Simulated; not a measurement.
The reference is Be2C (space group Fm-3m, No. 225).

```
Be2C
1.0
    0.00000     2.16425     2.16425
    2.16425     0.00000     2.16425
    2.16425     2.16425     0.00000
Be C
2 1
Direct
  0.25000   0.25000   0.25000
  0.75000   0.75000   0.75000
  0.00000   0.00000   0.00000
```

Cartesian axes are those of the cell as printed.

Level of theory: plane-wave PAW DFT at the PBE level (unnamed code 420 eV), spin-orbit coupling left out.

It is then changed as follows: uniaxial strain ε_zz = +2.00 %, all other strain components held at zero, atoms relaxed at fixed cell.

Predict the stress tensor and what it implies for the stiffness.

Stress of the strained cell less that of the base (GPa, compression positive):
```
  -0.25    0.00    0.00
   0.00   -0.25    0.00
   0.00    0.00  -11.00
```

Then −Δσ_ii/ε with ε = 0.0200 gives secant stiffness values (nonlinear terms included at this strain): C33 ≈ 550 GPa, C13 ≈ 13 GPa and C23 ≈ 13 GPa.

As a check, the harmonic strain energy −½ V₀ Δσ:ε is 4.6 meV/atom; the computed energy rise is 4.7 meV/atom.

Stability against distortions was not tested.
